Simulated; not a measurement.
(MgO)6/(ZnO)6 rock salt (001) superlattice on ZnO -1.0% (ZnO held in this type, which need not be the stable form), space group P4/nmm.

The geometry comes from a PBE relaxation.

```
CELL_PARAMETERS angstrom
      3.03115     0.00000     0.00000
      0.00000     3.03115     0.00000
      0.00000     0.00000    25.83935
ATOMIC_POSITIONS crystal
  Mg 0.00000 0.00000 0.99957
  O  0.50000 0.50000 0.00057
  Mg 0.50000 0.50000 0.08230
  O  0.00000 0.00000 0.08211
  Mg 0.00000 0.00000 0.16407
  O  0.50000 0.50000 0.16411
  Mg 0.50000 0.50000 0.24600
  O  0.00000 0.00000 0.24596
  Mg 0.00000 0.00000 0.32777
  O  0.50000 0.50000 0.32795
  Mg 0.50000 0.50000 0.41049
  O  0.00000 0.00000 0.40949
  Zn 0.00000 0.00000 0.49345
  O  0.50000 0.50000 0.49287
  Zn 0.50000 0.50000 0.57762
  O  0.00000 0.00000 0.57774
  Zn 0.00000 0.00000 0.66262
  O  0.50000 0.50000 0.66257
  Zn 0.50000 0.50000 0.74745
  O  0.00000 0.00000 0.74750
  Zn 0.00000 0.00000 0.83244
  O  0.50000 0.50000 0.83232
  Zn 0.50000 0.50000 0.91661
  O  0.00000 0.00000 0.91720
```

All values below come from HSE06 (plane waves to 420 eV, PAW). No spin–orbit coupling. Its k-point mesh 6×6×1, Fermi–Dirac width 0.01 eV. HSE06 ran on meshes of its own (6×6×1); its edges and gaps are taken over the mesh and over extra points off it, mostly where PBE has its edges.

Task: List the levels next to the gap at (0.500, 0.000, 0.000) of this cell's own (folded) zone, from the top of the valence band (the table ends after a fixed count of bands, which can cut a degenerate set).

Result: 
```csv
band,E − E_v (eV)
v4,-0.039
v3,-0.039
v2,0.000
v1,0.000
c1,7.365
c2,7.365
c3,7.906
c4,7.906
```
